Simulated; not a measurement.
The reference is As in the A7 type structure (space group R-3m, No. 166; a = 3.7835 Å, c = 10.1093 Å (hexagonal axes); layered).

The other end (x = 1) is Sb (space group R-3m, No. 166): 29.76 Å³/atom, gap zero.

All numbers come from PBE-D3(BJ), PAW, 420 eV (scalar-relativistic without spin-orbit coupling).

Sb replaces a fraction x of As; each row is one arrangement (x, atoms in the cell, starting space group or random), fully relaxed.

One change was made to it. Results:

The mixing energy is +0.06 eV/atom (to 0.01 eV only: unlike meshes or grids); the shortest interatomic distance increases by 0.023 Å, from 2.535 Å to 2.558 Å; the band gap is still zero; the deviation of the volume from the linear (Vegard-type) interpolation is +2.2 %.

### Question
What was done to the base?
A. x(Sb) = 0.625, 8 atoms, P1
B. x(Sb) = 0.625, 8 atoms, Pm
C. x(Sb) = 0.375, 8 atoms, Cm
D. x(Sb) = 0.125, 8 atoms, Cm
E. x(Sb) = 0.5, 8 atoms, Pm

### Answer
C, x(Sb) = 0.375, 8 atoms, Cm. For comparison, the shortest interatomic distance in the other runs: x(Sb) = 0.625, 8 atoms, P1 gives 2.570 Å; x(Sb) = 0.125, 8 atoms, Cm gives 2.533 Å; x(Sb) = 0.5, 8 atoms, Pm gives 2.549 Å; x(Sb) = 0.625, 8 atoms, Pm gives 2.609 Å.

Each cell is one ordered arrangement of few atoms, which overstates ordering effects compared with a random alloy. Spin-orbit coupling, missing from the scalar runs, can matter with Sb. Stability against distortions was not tested. All final runs are without spin polarisation. The zero or small gap of Sb3As5, Sb5As3, SbAs7 and SbAs can change with the level of theory.
